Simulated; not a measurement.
Consider the surface energy of the ScC(100) slab, the mean of its two faces. Reaction: 4 ScC (rock salt) → cell A.

Cell A: a slab of ScC (rock salt, Fm-3m) cut along (100), 8 atoms, oblique cell of 3.31 × 4.68 Å (11.0 Å²), symmetry P4/nmm within 0.02 Å, 7.0 Å thick under 16 Å of vacuum, in-plane vectors held at the crystal's; planes from bottom to top: ScC × 4; all atoms within 0.5 Å of the crystal's sites, in a cell too small to show a reconstruction; the host is a cell whose start was taken from, or built on, an entry of a structure database, and that this text hasn't matched to a measured one; spin state with PBE: run without spin, k-point mesh 13×9×1.
```
ScC
1.0
    3.31029     0.00000     0.00000
   -3.31029     3.31029     0.00000
    0.00000     0.00000    23.02218
C Sc
4 4
Direct
  0.00000   0.00000   0.34957
  0.00000   0.50000   0.44988
  0.00000   0.00000   0.55012
  0.00000   0.50000   0.65043
  0.00000   0.00000   0.44918
  0.00000   0.50000   0.34851
  0.00000   0.00000   0.65149
  0.00000   0.50000   0.55082
```

Reference: ScC (rock salt, Fm-3m), 2 atoms in the cell, the relaxed perfect crystal repeated, atoms not moved again; this is a cell whose start was taken from, or built on, an entry of a structure database, and that this text hasn't matched to a measured one, k-point mesh 13×9×13 on the run's own vectors.

Computed with an electronic-structure code (plane waves, PAW), its PAW set soft_1, cutoff 420 eV. The structures are at rest with PBE, within the held lattices. Neutral cells; Fermi-Dirac smearing of at most 0.05 eV in the solids, energies taken to zero width. A dispersion term (D3(BJ), or D4 for r2SCAN) was computed beside these levels and is taken off wherever the name lacks it. Space groups of crystals are read within 0.01 Å. No zero-point or thermal terms. The structures are the rest points that the relaxations reached, not proven lowest. No correction for cell size.

Q: What value does PBE give?

A: 1.30 J/m², for 4 ScC (rock salt) → cell A.

The program is a code for electronic structure.
